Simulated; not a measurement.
```yaml
crystal:
  lattice:
    - [5.80005, 0.00145, 0.00158]
    - [-0.00485, 9.84428, -0.06581]
    - [0.00122, -0.03802, 5.27650]
  atoms:
    - { symbol: Sn, position: [0.57540, 0.37636, 0.30024] }
    - { symbol: Zr, position: [0.56887, 0.87500, 0.28982] }
    - { symbol: Zr, position: [0.93308, 0.37603, 0.80039] }
    - { symbol: Zr, position: [0.92949, 0.87348, 0.78918] }
    - { symbol: Sn, position: [0.42543, 0.12716, 0.79280] }
    - { symbol: Sn, position: [0.42023, 0.62359, 0.79624] }
    - { symbol: Zr, position: [0.06585, 0.12505, 0.29350] }
    - { symbol: Sn, position: [0.07978, 0.62439, 0.29669] }
    - { symbol: O, position: [0.85073, 0.48968, 0.12779] }
    - { symbol: O, position: [0.86039, 0.98377, 0.12025] }
    - { symbol: O, position: [0.64030, 0.48857, 0.62869] }
    - { symbol: O, position: [0.64981, 0.99092, 0.61942] }
    - { symbol: O, position: [0.15040, 0.01220, 0.61503] }
    - { symbol: O, position: [0.13915, 0.51424, 0.62320] }
    - { symbol: O, position: [0.36223, 0.01330, 0.11568] }
    - { symbol: O, position: [0.34734, 0.50593, 0.11879] }
    - { symbol: O, position: [0.35452, 0.24134, 0.47045] }
    - { symbol: O, position: [0.35680, 0.73760, 0.47019] }
    - { symbol: O, position: [0.14356, 0.23574, 0.96816] }
    - { symbol: O, position: [0.14484, 0.73673, 0.97168] }
    - { symbol: O, position: [0.64700, 0.26073, 0.97321] }
    - { symbol: O, position: [0.64214, 0.76094, 0.95990] }
    - { symbol: O, position: [0.85453, 0.26508, 0.47041] }
    - { symbol: O, position: [0.85811, 0.76218, 0.46031] }
```

Calculation: PBE (plane waves to 420 eV, PAW). No spin–orbit coupling. Its k-point mesh 4×2×4, Fermi–Dirac width 0.01 eV.

Task: Give the composition and order of this alloy cell, and its volume, bond lengths and gap.

Result: A 24-atom cell of (Zr,Sn)O2 started in the polar orthorhombic (Pca2_1) structure, site fractions Zr 0.500, Sn 0.500, short-range order -0.25 among the nearest mixed sites of the first mixed sublattice (0 is random, a negative value favours unlike neighbours), space group P1 at the end.
- volume per atom: 12.55 Å³
- O–Sn bonds (within 1.22 times the sum of covalent radii): 2.102 Å on average, from 2.036 to 2.163 (24)
- O–Zr bonds (within 1.22 times the sum of covalent radii): 2.124 Å on average, from 2.038 to 2.240 (24)
- check of the structure type: not passed: over a tenth of the atoms count other neighbours than the ideal type within 1.2 times their shortest bond (scaled by covalent radii), so no mixing enthalpy is given
- PBE gap over the mesh and listed points off it: 2.85 eV
